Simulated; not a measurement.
```yaml
crystal:
  lattice:
    - [0.02215, 2.57519, 2.57519]
    - [2.57519, 0.02215, 2.57519]
    - [2.59733, 2.59733, 0.00000]
  atoms:
    - { symbol: Li, position: [0.00000, 0.00000, 0.00000] }
    - { symbol: Cl, position: [0.50000, 0.50000, 0.50000] }
```

No spin polarisation.

The values are results of DFT with PBE, PAW potentials and a 420 eV plane-wave cutoff, no spin-orbit coupling, not measurements. Settings: 11×11×11 k-points, 0.05 eV Fermi–Dirac smearing.

Question: Predict the band gap, pressure and gap character.

Answer: 
* **Band gap**: 6.21 eV
* **Pressure (mean of the normal stresses, compression positive)**: 0.1 kbar
* **Gap character**: direct at Γ

The cells carry an imposed strain or load. No phonon test of stability was made. The cell was made from LiCl in the rock salt structure (space group Fm-3m, No. 225) by this change: tensor shear ε_xy = +0.86 %.
